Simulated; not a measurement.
**A computed series for MoP: element substitutions**

Take MoP (space group P-6m2, No. 187; a = 3.206 Å, c = 3.174 Å) as the base.

Each row replaces one element on all its sites; cell and atoms are relaxed.

Calculations: Kohn–Sham DFT with the PBEsol functional, run with PAW and 420 eV plane waves, without spin-orbit coupling, earlier PAW set.

```
variant  c/a ratio  lattice parameter a
-------  ---------  -------------------
base         0.990              3.206 Å
P → S        1.030              3.162 Å
Mo → Ni      0.721              3.421 Å
Mo → Re      0.897              3.304 Å
```

Stability against distortions was not tested. As relaxed here, MoS, NiP and ReP are hypothetical phases, not in the database extracts checked. Starting moments died away, wholly or in part, for Mo → Ni; another magnetic solution may exist. The final runs are not spin-polarised. An odd electron count without spin: MoP and NiP. NiP changed shape or symmetry markedly on relaxing and may have left the parent's structure type. MoS has a high density of states at the Fermi level and may be magnetic at this level.
